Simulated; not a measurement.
**cubic SrTiO3 (1 1 0) on zinc-blende GaAs (1 1 0) (film strained to the substrate, started from cuts of the bulks and a machine-learned relaxation; metallic at this level, with no gap by band count; slabs As8Ga8 and Sr4Ti4O10, which can lie off the formulas)**

A periodic stack without vacuum, cubic SrTiO3 (1 1 0) on zinc-blende GaAs (1 1 0) (film strained to the substrate, started from cuts of the bulks and a machine-learned relaxation; metallic at this level, with no gap by band count; slabs As8Ga8 and Sr4Ti4O10, which can lie off the formulas): substrate slab As8Ga8, film Sr4Ti4O10, surface cells [[0, -1], [1, -1]] and [[1, 0], [1, 1]], film strained by +3.2 and +3.2 %, outermost planes AsGa/AsGa and OSrTi/OSrTi as cut, which need not be the usual terminations and can put a slab off its formula.

The start was prepared with a machine-learned potential, and the result is one local minimum, with the in-plane cell held and forces under 0.04 eV/Å; the film can end far from its bulk form.

The numbers are results of PBE (plane waves to 420 eV, PAW), not measurements. No spin–orbit coupling; PBE gaps are too small against experiment. Its k-point mesh 7×4×1, Fermi–Dirac width 0.05 eV.

- interface area = 23.4 Å²
- period = 27.11 Å
- heights between the nearest atoms of the two slabs at the two interfaces = 2.15 and 1.77 Å
- As–Sr contacts across the interfaces within 1.22 times the sum of covalent radii = 4, mean 3.29 Å
- As–Ti contacts across the interfaces within 1.22 times the sum of covalent radii = 2, mean 2.77 Å
- Ga–Sr contacts across the interfaces within 1.22 times the sum of covalent radii = 2, mean 3.61 Å
- Ga–Ti contacts across the interfaces within 1.22 times the sum of covalent radii = 2, mean 3.20 Å
- not counted above = a Ga–O contact, shorter than these, at one of the interfaces
- spin-polarised check at this geometry = keeps a moment, energy -0.01 eV
- slope of the mean potential energy in the substrate = +8.0 MV/cm × e

```yaml
crystal:
  lattice:
    - [4.05939, -0.00019, 0.22110]
    - [4.06131, 5.74557, 0.21415]
    - [4.53693, 2.36105, 27.39613]
  atoms:
    - { symbol: As, position: [0.74196, 0.20435, 0.03659] }
    - { symbol: As, position: [0.62517, 0.70590, 0.11383] }
    - { symbol: As, position: [0.54221, 0.17480, 0.19020] }
    - { symbol: As, position: [0.46133, 0.64453, 0.26478] }
    - { symbol: As, position: [0.38073, 0.11329, 0.33968] }
    - { symbol: As, position: [0.30175, 0.57907, 0.41555] }
    - { symbol: As, position: [0.23781, 0.02556, 0.49424] }
    - { symbol: As, position: [0.17057, 0.46760, 0.57919] }
    - { symbol: Ga, position: [0.87376, 0.95336, 0.11639] }
    - { symbol: Ga, position: [0.98122, 0.45236, 0.04519] }
    - { symbol: Ga, position: [0.71131, 0.89311, 0.26566] }
    - { symbol: Ga, position: [0.79216, 0.42444, 0.19038] }
    - { symbol: Ga, position: [0.54942, 0.83187, 0.41517] }
    - { symbol: Ga, position: [0.63073, 0.36207, 0.34041] }
    - { symbol: Ga, position: [0.61744, 0.59686, 0.52774] }
    - { symbol: Ga, position: [0.48344, 0.28411, 0.49137] }
    - { symbol: Sr, position: [0.31719, 0.68896, 0.65961] }
    - { symbol: Ti, position: [0.28967, 0.19232, 0.66080] }
    - { symbol: O, position: [0.84091, 0.17915, 0.65848] }
    - { symbol: Sr, position: [0.68787, 0.16499, 0.75896] }
    - { symbol: Ti, position: [0.70163, 0.66143, 0.75652] }
    - { symbol: O, position: [0.03745, 0.39994, 0.70803] }
    - { symbol: O, position: [0.57595, 0.88595, 0.69423] }
    - { symbol: O, position: [0.20686, 0.65934, 0.75549] }
    - { symbol: Sr, position: [0.09899, 0.62494, 0.85047] }
    - { symbol: Ti, position: [0.09027, 0.12464, 0.85588] }
    - { symbol: O, position: [0.38931, 0.90423, 0.80352] }
    - { symbol: O, position: [0.87951, 0.40579, 0.80951] }
    - { symbol: O, position: [0.59080, 0.12191, 0.85756] }
    - { symbol: Sr, position: [0.50838, 0.06719, 0.94985] }
    - { symbol: Ti, position: [0.49281, 0.57385, 0.95601] }
    - { symbol: O, position: [0.78846, 0.34104, 0.91342] }
    - { symbol: O, position: [0.28853, 0.84314, 0.91204] }
    - { symbol: O, position: [0.94654, 0.59737, 0.97116] }
```
